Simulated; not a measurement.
Defect: interstitial H in wurtzite BeO with all lengths changed by -1 %, charge state +1. Calculation: PBE, PAW (plane waves to 420 eV).

Settings: 72 host sites, the strained lattice (strain from the relaxed PBE one, atoms relaxed), a 2×2×2 k-point mesh shifted by half a step along c, smearing 0.01 eV, spin-restricted, no image-charge correction. No zero-point or tunnelling terms. The charge state is imposed; whether it is stable for some Fermi level was not computed. Sites that were not tried may lie lower.

A. several atoms move together, H the farthest; the atom moves 1.20 Å along (-0.24, -0.46, -0.12) of the unit cell; at the end the H atom sits in a Be–O bond, bound to the O, with the Be pushed off its site; the moving atom starts with neighbours 2 Be at 1.76, Be at 1.92, Be at 2.19; O at 1.00, O at 1.82, O at 1.83 Å and ends with Be at 1.75, Be at 2.11, 2 Be at 2.13; O at 0.97, O at 2.10, 2 O at 2.14 Å; saddle order not checked.
B. several atoms move together, H the farthest; the atom moves 1.19 Å along (0.24, 0.46, 0.12) of the unit cell; at the start the H atom sits in a Be–O bond, bound to the O, with the Be pushed off its site; the moving atom starts with neighbours Be at 1.75, Be at 2.11, 2 Be at 2.13; O at 0.97, O at 2.10, 2 O at 2.14 Å and ends with Be at 1.75, Be at 1.77, Be at 1.92, Be at 2.19; O at 1.00, O at 1.82, O at 1.84 Å; saddle order not checked.

**Question.** Rank these by forward barrier (lowest first), as PBE, PAW gives it.

**Answer.** A (0.039 eV), B (0.44 eV). B is in effect the reverse of A: the site in the Be–O bond lies 0.40 eV below the other one, so leaving it costs more.
